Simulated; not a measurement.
Input:

```
CELL_PARAMETERS angstrom
      2.83155     0.00000     0.00000
     -1.41578     2.37054     0.00000
      0.00000     0.00000    12.38269
ATOMIC_POSITIONS crystal
  Cr 0.33488 0.66975 0.08626
  Cr 0.66512 0.33025 0.91374
  Cr 0.66512 0.33025 0.58626
  Cr 0.33488 0.66975 0.41374
  Ga 0.32852 0.65704 0.75000
  Ga 0.67148 0.34296 0.25000
  C  0.00000 0.00000 0.50000
  C  0.00000 0.00000 0.00000
```

No spin polarisation.

Method: PBEsol, no SOC. Γ-centred 19×19×4 mesh, Fermi–Dirac width 0.05 eV.

Predict the band gap, pressure and space group.


* **Band gap**: zero
* **Pressure (mean of the normal stresses, compression positive)**: 7.4 GPa
* **Space group**: Cmcm (No. 63)

The cells carry an imposed strain or load. Whether these cells are dynamically stable was not tested. All final runs are without spin polarisation. The cell was made from Cr2GaC (space group P6_3/mmc, No. 194; non-magnetic; a cell from a computed database, its experimental status unchecked) by this change: uniaxial strain ε_yy = −3.33 %.
